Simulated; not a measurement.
# Al: biaxial strain +1.67 %, plane normal [111], relaxed out of plane

The reference is Al in the fcc (Cu type) structure (space group Fm-3m, No. 225; a = 4.041 Å; relaxed with 0.1 eV smearing). Axes: x, y, z lie along the cube axes.

Modification: tensile biaxial strain of 1.67 % in the plane normal to [111], as in epitaxy on a mismatched substrate; the out-of-plane cell vector and the atoms relax.

All numbers come from Kohn–Sham DFT with the PBE functional, run with PAW and 420 eV plane waves, no SOC. Γ-centred 28×28×28 mesh, Fermi–Dirac width 0.1 eV.

Volume per atom: 16.78 Å³ (base 16.50 Å³)
Space group: R-3m (No. 166) (base Fm-3m (No. 225))
Shortest interatomic distance: 5.372 bohr (base 5.400 bohr)
Energy relative to the base (free energy F): +3.0 meV/atom
Pressure (mean of the normal stresses, compression positive): -1.1 GPa (base 0.0 GPa)
Band gap: zero (base zero)
Out-of-plane strain: -1.64 %
Ratio −ε⊥/ε∥: 0.98
Mean in-plane stress (compression positive): -1.7 GPa

Final structure (turned so that z lies along the plane normal):

```
CELL_PARAMETERS angstrom
      2.90531     0.00000     0.00000
      1.45266     2.51608     0.00000
      1.45266    -0.83869     2.29487
ATOMIC_POSITIONS crystal
  Al 0.00000 0.00000 0.00000
```

Stability against distortions was not tested.
